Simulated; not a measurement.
AgSbTe₂ (model structure, started from the alpha NaFeO2 type, R-3m, No. 166, 4 atoms in the cell)

Calculation: PBEsol (PAW).

Run with plane-wave cutoff 500 eV, 12×12×12 k mesh, Fermi–Dirac smearing 0.05 eV, no spin polarisation, scalar-relativistic PAW data made under PBE.

Cell (relaxed at this level):

```
AgSbTe2
1.0
    2.14047     1.23580     6.79440
   -2.14047     1.23580     6.79440
    0.00000    -2.47160     6.79440
Sb Ag Te
1 1 2
Direct
  0.00000   0.00000   0.00000
  0.50000   0.50000   0.50000
  0.24408   0.24408   0.24408
  0.75592   0.75592   0.75592
```

For AgSbTe₂ (model structure, started from the alpha NaFeO2 type, R-3m, No. 166, 4 atoms in the cell), the band gap is zero (no gap).

Note: the relaxation could raise the start's symmetry but not lower it, so the cell can be a saddle point.

Spin–orbit coupling is not included.

Static lattice: no zero-point or thermal effects.

A model structure was made by putting elements into a prototype or built by hand; it is no filed structure, need not be a known phase, and can be a saddle point held by its symmetry.

The program is a first-principles code.
